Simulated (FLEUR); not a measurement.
Band structure of AlB2 (P6/mmm, 3 atoms in the cell).

```
AlB2
1.0
    2.98931     0.00000     0.00000
   -1.49465     2.58881     0.00000
    0.00000     0.00000     3.26026
Al B
1 2
Cartesian
  0.00000   0.00000   0.00000
  1.49465   0.86294   1.63013
  0.00000   1.72588   1.63013
```

Method: PBE, all-electron FLAPW (FLEUR), scalar-relativistic valence in FLEUR.

Settings: Kmax = 4 1/bohr; GmaxXC = 12 1/bohr; xcFunctional = pbe; jspins = 1; l_soc = F; mode = hist; fermiSmearingEnergy = 0.00183747 Htr; mesh (inpgen div1-3) = 17 17 13; inpgen gamma flag = false; Gmax = 12 1/bohr; numbands = 0; maxIterBroyd = 40; imix = Anderson; alpha = 0.05.

The starting cell comes from a database of computed structures (which also holds hypothetical and non-ambient phases and stackings), without a prior relaxation at this level. Its lattice was rescaled by a random factor within 2.5 % of one. Values depend on the basis (sphere radii, cutoffs, local orbitals), which need not be converged.

Levels in eV from the Fermi level, bands 1 to 7:
```csv
point,1,2,3,4,5,6,7
Γ,-15.95,-5.31,-1.65,-1.65,-0.72,3.40,3.40
M,-11.44,-11.24,-4.73,-1.50,1.01,1.32,3.30
K,-10.06,-10.06,-9.47,0.22,0.22,4.20,4.20
A,-13.89,-11.47,-1.00,-1.00,4.51,4.51,6.48
L,-9.72,-9.69,-7.02,-5.16,-4.05,3.73,4.83
H,-8.46,-8.46,-8.24,-5.31,-5.31,-1.60,9.05
```
